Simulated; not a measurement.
Base system: VN in the rock salt structure (space group Fm-3m, No. 225; a = 4.1169 Å).

Method: plane-wave PAW DFT at the PBE level (unnamed code 420 eV), scalar-relativistic without spin-orbit coupling, earlier PAW set.

One change was made to it. Results:

The shortest interatomic distance increases by 0.150 Å, from 2.058 Å to 2.208 Å; the band gap is still zero; the density increases by 8.853 g/cm³, from 6.18 g/cm³ to 15.04 g/cm³.

### Question
What was done to the base?
(A) V → Ta
(B) N → I
(C) V → Nb
(D) V → Be

### Answer
A, V → Ta. For comparison, the density in the other runs: V → Be gives 2.96 g/cm³; V → Nb gives 8.22 g/cm³; N → I gives 5.66 g/cm³.

Other magnetic orders, which the real material may have, were not ruled out. Stability against distortions was not tested. As relaxed here, BeN and VI are hypothetical phases, not in the database extracts checked. Starting moments died away, wholly or in part, for the base; another magnetic solution may exist. Spin-polarised in the final run: VI; the other runs are not. An odd electron count without spin: BeN. This is not the structure that TaN has at room temperature and ambient pressure.
